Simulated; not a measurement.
Terminations of the (100) surface of fcc Ag, measured from the surface 'clean 1x1'. Atoms come from or go to: Ag: fcc Ag, In: tetragonal indium, Mg: hcp Mg, Mn: fcc-type Mn, layered antiferromagnet, Nb: bcc Nb, Ru: hcp Ru, Ta: bcc Ta, Ti: hcp Ti. ΔE is the energy of forming the row's surface from that one (negative: more stable at these reservoirs); the vacuum level's shift is aligned on the shared bottom. No zero-point or thermal terms. These are constructed structures in small cells; real faces may alloy, dewet or reconstruct in larger ones, and not all known structures of the face are among them. Slabs of about 10 Å with all that they carry, Fermi-Dirac smearing of 0.1 eV. Bottom of the slabs: a bare face, its two planes held. Relaxed from the named starts with such symmetry as they have, on meshes of like density; energies extrapolated to zero smearing; no spin-orbit coupling, no U. Spin-polarised runs, if any, are marked in brackets, and their order is one that fits the cell; the others ran without spin. A dash marks a value that is undefined for that row (no clear gap, or no work function of a gapped slab) or was not read reliably on its mesh.

Method: PBE (plane waves to 420 eV, PAW).

| surface | atoms added per 1x1 | ΔE per 1x1 (eV) | shift of the vacuum level (eV) | work function (eV) |
|---|---|---|---|---|
| a layer of Mg in place of the second plane | -1 Ag, +1 Mg | [?] | -0.14 | 4.09 |
| a pseudomorphic layer of In in the host's stacking | +1 In | -0.15 | -0.16 | 4.11 |
| a layer of Mn in place of the second plane [spin, 4.1 μB a cell] | -1 Ag, +1 Mn | 0.60 | -0.15 | 4.07 |
| clean 1x1 | none | 0.00 | 0.00 | 4.26 |
| a pseudomorphic layer of Ti in the host's stacking | +1 Ti | [?] | -0.16 | 4.12 |
| a pseudomorphic layer of Mg in the host's stacking | +1 Mg | -0.18 | -0.47 | 3.77 |
| a pseudomorphic layer of Ru in the host's stacking | +1 Ru | 2.41 | 0.81 | 5.06 |
| a layer of Ta in place of the second plane | -1 Ag, +1 Ta | [?] | -0.34 | 3.87 |
| one row in 3 of the top plane missing | -0.333 Ag | 0.08 | -0.10 | 4.16 |
| a pseudomorphic layer of Nb in the host's stacking | +1 Nb | 1.45 | 0.34 | 4.61 |
| a layer of Ru in place of the second plane | -1 Ag, +1 Ru | [?] | -0.03 | 4.27 |
| a pseudomorphic layer of Mn in the host's stacking [spin, 4.3 μB a cell] | +1 Mn | 1.09 | -0.42 | 3.85 |

Q: Fill in the missing entries.

A: 
- a layer of Mg in place of the second plane, ΔE per 1x1 (eV): -0.40
- a pseudomorphic layer of Ti in the host's stacking, ΔE per 1x1 (eV): 0.96
- a layer of Ta in place of the second plane, ΔE per 1x1 (eV): 0.91
- a layer of Ru in place of the second plane, ΔE per 1x1 (eV): 1.70
